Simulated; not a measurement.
A set of cells, compared by their work function (top / bottom face where they differ).

Cell A: a slab of HfC (rock salt, Fm-3m) cut along (100), 8 atoms, oblique cell of 3.29 × 4.65 Å (10.8 Å²), symmetry P4/nmm, 7.0 Å thick under 16 Å of vacuum, in-plane vectors held at the crystal's; planes from bottom to top: HfC × 4; all atoms within 0.5 Å of the crystal's sites, so no reconstruction; spin state with PBE: run without spin, k-point mesh 13×9×1.
```yaml
crystal:
  lattice:
    - [3.28912, 0.00000, 0.00000]
    - [-3.28912, 3.28912, 0.00000]
    - [0.00000, 0.00000, 22.97727]
  atoms:
    - { symbol: C, position: [0.00000, 0.00000, 0.34796] }
    - { symbol: C, position: [0.00000, 0.50000, 0.44919] }
    - { symbol: C, position: [0.00000, 0.00000, 0.55081] }
    - { symbol: C, position: [0.00000, 0.50000, 0.65204] }
    - { symbol: Hf, position: [0.00000, 0.00000, 0.45024] }
    - { symbol: Hf, position: [0.00000, 0.50000, 0.35199] }
    - { symbol: Hf, position: [0.00000, 0.00000, 0.64801] }
    - { symbol: Hf, position: [0.00000, 0.50000, 0.54976] }
```

Cell B: a slab of HfC (rock salt, Fm-3m) cut along (100), 9 atoms, oblique cell of 3.29 × 4.65 Å (10.8 Å²), symmetry Pm, 8.1 Å thick under 17 Å of vacuum, in-plane vectors held at the crystal's; planes from bottom to top: HfC × 4 | O; added, foreign or displaced atoms, above the top plane: O bound to 1 C at 1.43 Å and, at longer distance, to 2 Hf; spin state with PBE: no moments, k-point mesh 13×9×1.
```
CELL_PARAMETERS angstrom
      3.28912     0.00000     0.00000
     -3.28912     3.28912     0.00000
      0.00000     0.00000    24.83415
ATOMIC_POSITIONS crystal
  C  0.98391 0.04287 0.32635
  C  0.98744 0.54588 0.41920
  C  0.98238 0.04075 0.51337
  C  0.96786 0.52646 0.60318
  Hf 0.98278 0.04127 0.42061
  Hf 0.98817 0.54643 0.32959
  Hf 0.96344 0.02182 0.60480
  Hf 0.98367 0.54226 0.51282
  O  0.18614 0.74438 0.65321
```

All numbers come from an electronic-structure code, plane waves with PAW, its PAW set soft_1, cutoff 420 eV. The structures are at rest with PBE, within the held lattices. Neutral cells; Fermi-Dirac smearing of at most 0.05 eV in the solids, energies taken to zero width. The structures are the rest points that the relaxations reached, not proven lowest. The runs are scalar-relativistic, without spin-orbit coupling. No correction for cell size. A dispersion term ran beside these levels; it doesn't touch the electrons. Vacuum level less Fermi level; the slabs are metallic.

Task: Predict the work function (top / bottom face where they differ) (eV) of each cell with PBE.

Result: 
```
cell          PBE
----  -----------
A            3.97
B     4.47 / 3.92
```

With PBE the top face's value of B exceeds that of A by 0.5 eV.
